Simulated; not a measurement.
Input:

```
CsPbBr3
1.0
    6.00278     0.00000     0.00000
    0.00000     5.93855     0.00000
    0.00000     0.00000     6.00278
Cs Pb Br
1 1 3
Cartesian
  0.00000   0.00000   0.00000
  3.00139   2.96928   3.00139
  0.00000   2.96928   3.00139
  3.00139   2.96928   0.00000
  3.00139   0.00000   3.00139
```

No spin polarisation.

Method: DFT with PBE, PAW potentials and a 420 eV plane-wave cutoff, no spin-orbit coupling. k-mesh 6×6×6 (Γ-centred); smearing 0.05 eV (Fermi–Dirac).

Q: Predict the space group.

A: P4/mmm (No. 123).

Q: What band gap does the calculation give?

A: 1.72 eV.

Spin-orbit coupling, missing from the scalar runs, can matter with Pb. The cells carry an imposed strain or load. Whether these cells are dynamically stable was not tested. The cell was made from CsPbBr₃ in the cubic perovskite structure (space group Pm-3m, No. 221) by this change: uniaxial strain ε_yy = −1.07 %. Many cubic perovskites are stable only at high temperature; tilts and polar distortions were not tested. This is not the structure that CsPbBr3 has at room temperature and ambient pressure.
